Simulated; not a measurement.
The reference is AlSb in the zinc blende structure (space group F-43m, No. 216; a = 6.157 Å). Axes: x, y, z lie along the cube axes.

Level of theory: PBEsol/PAW, no spin-orbit coupling.

A first run, uniaxial strain ε_zz = −1.01 %, gives secant values C11 ≈ 81 GPa and C12 ≈ 42 GPa from its stress. A second run applies biaxial strain −1.51 %, plane normal [001], relaxed out of plane.

Task: What does linear elasticity predict for −ε⊥/ε∥ in the second run, and what does the run give?

Result: Linear elasticity: 2 C12/C11 = 1.04. The run gives 0.99; any difference comes from nonlinear terms at these strains and numerical noise.

No phonon test of stability was made.
